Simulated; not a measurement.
# rock-salt LiF (0 0 1) on germanium (0 0 1) (film strained to the substrate, started from cuts of the bulks and a machine-learned relaxation; nearly gapless at this level, with 0.02 eV by band count on the k-point mesh; slabs Ge12 and F12Li12, which can lie off the formulas)

A periodic stack without vacuum, rock-salt LiF (0 0 1) on germanium (0 0 1) (film strained to the substrate, started from cuts of the bulks and a machine-learned relaxation; nearly gapless at this level, with 0.02 eV by band count on the k-point mesh; slabs Ge12 and F12Li12, which can lie off the formulas): substrate slab Ge12, film F12Li12, surface cells [[1, 0], [1, 1]] and [[0, -1], [2, 1]], film strained by +0.1 and +0.1 %, outermost planes Ge/Ge and FLi/FLi as cut, which need not be the usual terminations and can put a slab off its formula.

The start was prepared with a machine-learned potential, and the result is one local minimum, with the in-plane cell held and forces under 0.04 eV/Å; the film can end far from its bulk form. The cell holds one germanium atom per layer, so the dimers usual on germanium (0 0 1) can't form.

The numbers are results of PBE (plane waves to 420 eV, PAW), not measurements. No spin–orbit coupling; PBE gaps are too small against experiment. Its k-point mesh 6×6×1, Fermi–Dirac width 0.05 eV.

The interface area comes out as 16.6 Å², the period comes out as 31.24 Å and the heights between the nearest atoms of the two slabs at the two interfaces is 3.02 and 2.86 Å. The spin-polarised check at this geometry is falls back to no moment.

```
LiFGe
1.0
    4.07293     0.00000    -0.00007
    0.00000     4.07265    -0.04804
   -2.03703    -1.73509    31.26298
Ge F Li
12 12 12
Direct
  0.04154   0.09415   0.08320
  0.52644   0.35802   0.05300
  0.58920   0.66031   0.17851
  0.06583   0.63300   0.13180
  0.13537   0.20796   0.27083
  0.61222   0.18432   0.22456
  0.68156   0.75816   0.36318
  0.15842   0.73175   0.31693
  0.22803   0.30782   0.45606
  0.70464   0.28173   0.40931
  0.76814   0.10226   0.53644
  0.25212   0.82038   0.50440
  0.84961   0.46592   0.69927
  0.34965   0.96592   0.69934
  0.31716   0.43198   0.63442
  0.81644   0.93030   0.63299
  0.91477   0.53425   0.82946
  0.41481   0.03441   0.82952
  0.38219   0.50012   0.76435
  0.88218   0.00010   0.76433
  0.97966   0.60176   0.95913
  0.48074   0.10228   0.96131
  0.44736   0.56849   0.89457
  0.94733   0.06832   0.89452
  0.34932   0.46549   0.69869
  0.84941   0.96583   0.69887
  0.81736   0.43319   0.63482
  0.31774   0.93192   0.63559
  0.41466   0.53428   0.82923
  0.91465   0.03404   0.82921
  0.88210   0.50000   0.76417
  0.38210   0.99999   0.76418
  0.47941   0.60429   0.95863
  0.97914   0.10091   0.95809
  0.94750   0.56826   0.89485
  0.44724   0.06880   0.89433
```
